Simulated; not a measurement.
Start from PbS in the rock salt structure (space group Fm-3m, No. 225; a = 5.9747 Å).

Method: r2SCAN, no spin-orbit coupling.

Base values:

| Quantity | Result |
|---|---|
| Volume per atom | 26.66 Å³ |
| Width of the top valence band | 3.46 eV |
| Valley order | L along ⟨111⟩ 0.69 eV; a point along ⟨110⟩, about 0.6 Å⁻¹ from Γ 1.58 eV |

Perturbation: a hydrostatic pressure of 4.5 GPa, with the rock salt structure kept. Real PbS turns orthorhombic at a lower pressure, so this is the compressed rock salt phase beyond its range of stability.

Q: Predict the new volume per atom.

A: The volume per atom falls by 1.74 Å³ (26.66 Å³ → 24.92 Å³).

Q: What happens to the width of the top valence band?

A: The width of the top valence band rises by 0.57 eV, from 3.46 eV to 4.03 eV.

Q: What happens to the mean gap deformation potential ΔEg/Δln V?

A: The mean gap deformation potential ΔEg/Δln V is +4.0 eV.

Q: How does this affect the valley order?

A: The valley order (the lowest conduction-band minima on the path, energy above the VBM, named in the base's zone) changes from L along ⟨111⟩ 0.69 eV; a point along ⟨110⟩, about 0.6 Å⁻¹ from Γ 1.58 eV to L along ⟨111⟩ 0.42 eV; a point along ⟨110⟩, about 0.7 Å⁻¹ from Γ 1.39 eV.

Spin-orbit coupling, missing from the scalar runs, can matter with Pb. Load acts through the strain it causes; cell and atoms are relaxed under it. No phonon test of stability was made.
